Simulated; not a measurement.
**MgB2, response to strain**

Start from MgB$_{2}$ (space group P6/mmm, No. 191; a = 3.064 Å, c = 3.498 Å; relaxed with 0.1 eV smearing). Axes: x lies along a and z along c of the hexagonal cell.

Strains are applied to the cell and any free atomic positions relax.

Computed with PBEsol (PAW; 420 eV plane waves; scalar-relativistic without spin-orbit coupling).

Notes on the quantities. pressure: mean of the normal stresses, compression positive; energy relative to the base: free energy F.

```csv
change,pressure,volume per atom,energy relative to the base
base,0.0 GPa,9.48 Å³,0 meV/atom
uniaxial strain ε_xx = −3.00 %,5.7 GPa,9.19 Å³,+12 meV/atom
uniaxial strain ε_xx = −2.50 %,___,9.24 Å³,___
uniaxial strain ε_xx = −2.00 %,3.7 GPa,9.29 Å³,+5.2 meV/atom
uniaxial strain ε_xx = −1.00 %,1.8 GPa,9.38 Å³,+1.3 meV/atom
uniaxial strain ε_xx = −0.50 %,0.9 GPa,9.43 Å³,+0.3 meV/atom
uniaxial strain ε_xx = +0.50 %,-0.9 GPa,9.53 Å³,+0.3 meV/atom
uniaxial strain ε_xx = +1.50 %,-2.5 GPa,9.62 Å³,+2.8 meV/atom
uniaxial strain ε_xx = +2.50 %,-4.1 GPa,9.72 Å³,+7.8 meV/atom
uniaxial strain ε_xx = +3.00 %,-4.9 GPa,9.76 Å³,+11 meV/atom
```

What belongs in the blanks?


- uniaxial strain ε_xx = −2.50 %, pressure: 4.7 GPa
- uniaxial strain ε_xx = −2.50 %, energy relative to the base: +8.2 meV/atom

Whether these cells are dynamically stable was not tested. All final runs are without spin polarisation.
